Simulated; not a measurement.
## Energy of NiAs-type AlP (space group No. 194) less that of zinc-blende AlP, by level of theory

No measured value is used here.

Put these levels in order of the energy of NiAs-type AlP (space group No. 194) less that of zinc-blende AlP that they give for AlP, smallest first: PBE, PBE-D3(BJ), PBEsol.

PBE-D3(BJ) (157 meV/atom), PBEsol (170 meV/atom), PBE (249 meV/atom)

Each level is taken at its own relaxed cell. The program's density-functional and Hartree–Fock values are scalar-relativistic unless marked +SOC, with PAW data made under PBE.
